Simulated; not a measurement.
```yaml
crystal:
  lattice:
    - [3.75491, 0.00000, 0.00000]
    - [0.00000, 3.75491, 0.00000]
    - [0.00000, 0.00000, 43.88138]
  atoms:
    - { symbol: La, position: [0.00000, 0.00000, 0.00106] }
    - { symbol: N, position: [0.50000, 0.50000, 0.99418] }
    - { symbol: La, position: [0.50000, 0.50000, 0.06216] }
    - { symbol: N, position: [0.00000, 0.00000, 0.05965] }
    - { symbol: La, position: [0.00000, 0.00000, 0.12131] }
    - { symbol: N, position: [0.50000, 0.50000, 0.11990] }
    - { symbol: La, position: [0.50000, 0.50000, 0.18093] }
    - { symbol: N, position: [0.00000, 0.00000, 0.18234] }
    - { symbol: La, position: [0.00000, 0.00000, 0.24008] }
    - { symbol: N, position: [0.50000, 0.50000, 0.24258] }
    - { symbol: La, position: [0.50000, 0.50000, 0.30118] }
    - { symbol: N, position: [0.00000, 0.00000, 0.30806] }
    - { symbol: Sc, position: [0.00000, 0.00000, 0.35718] }
    - { symbol: As, position: [0.50000, 0.50000, 0.36856] }
    - { symbol: Sc, position: [0.50000, 0.50000, 0.43003] }
    - { symbol: As, position: [0.00000, 0.00000, 0.42868] }
    - { symbol: Sc, position: [0.00000, 0.00000, 0.49229] }
    - { symbol: As, position: [0.50000, 0.50000, 0.49348] }
    - { symbol: Sc, position: [0.50000, 0.50000, 0.55636] }
    - { symbol: As, position: [0.00000, 0.00000, 0.55613] }
    - { symbol: Sc, position: [0.00000, 0.00000, 0.61943] }
    - { symbol: As, position: [0.50000, 0.50000, 0.61957] }
    - { symbol: Sc, position: [0.50000, 0.50000, 0.68281] }
    - { symbol: As, position: [0.00000, 0.00000, 0.68267] }
    - { symbol: Sc, position: [0.00000, 0.00000, 0.74588] }
    - { symbol: As, position: [0.50000, 0.50000, 0.74611] }
    - { symbol: Sc, position: [0.50000, 0.50000, 0.80994] }
    - { symbol: As, position: [0.00000, 0.00000, 0.80876] }
    - { symbol: Sc, position: [0.00000, 0.00000, 0.87221] }
    - { symbol: As, position: [0.50000, 0.50000, 0.87355] }
    - { symbol: Sc, position: [0.50000, 0.50000, 0.94505] }
    - { symbol: As, position: [0.00000, 0.00000, 0.93368] }
```

These are PBE (plane waves to 420 eV, PAW) values and carry that method's errors. Spin–orbit coupling is left out. Its k-point mesh 10×10×1, Fermi–Dirac width 0.05 eV.

Question: This cell holds two materials in layers. Name them, and give its gap.

Answer: A (001) superlattice of 6 layers of LaN and 10 of ScAs (both in the rock salt type), in-plane lattice that of LaN; the cell holds La6N6Sc10As10.
| Item | Value |
|---|---|
| strain of bulk ScAs held on this lattice, in plane and along the normal | -3.16 %, then +1.13 % |
| PBE gap of the superlattice by band count | none or nearly none, so that it is metallic at this level |
| band offsets | not given, since the middle of a layer isn't like its bulk (the averaged potential bends, or planes rumple or pair) |
